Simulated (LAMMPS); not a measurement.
Symmetric tilt boundaries about [001] in Al (fcc) at 0 K, each the lowest of many starting structures.

All values are model results, not measurements: classical force field (static), pair style adp, file AlCu.adp; code LAMMPS.

| rotation (°) | energy | Σ | excess volume | plane |
|---|---|---|---|---|
| 22.6 | 0.489 J/m² | 13 | 0.22 Å | (510) |
| 28.1 | 0.486 J/m² | 17 | 0.25 Å | (410) |
| 36.9 | 0.465 J/m² | 5 | 0.31 Å | (310) |
| 53.1 | 0.494 J/m² | 5 | 0.52 Å | (210) |
| 67.4 | 0.432 J/m² | 13 | 0.36 Å | (320) |
